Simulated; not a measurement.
Element substitutions in Si

Consider Si in the diamond structure (space group Fd-3m, No. 227; a = 5.4338 Å).

Each row replaces one element on all its sites; cell and atoms are relaxed.

All numbers come from PBEsol (PAW, no spin-orbit coupling).

Candidates:
(a) Si → Os
(b) Si → Te
(c) Si → P
(d) Si → Mo

For the base:

| Quantity | Value |
|---|---|
| Lattice parameter a | 543.4 pm |

Problem. Order them by lattice parameter a, highest first.

Solution. (b) Si → Te (706.1 pm), (d) Si → Mo (561.1 pm), (a) Si → Os (550.1 pm), (c) Si → P (537.4 pm)

Relaxations started from symmetric cells, and stability against distortions was not tested. As relaxed here, Os, Te, P and Mo are hypothetical phases, not in the database extracts checked. All final runs are without spin polarisation.
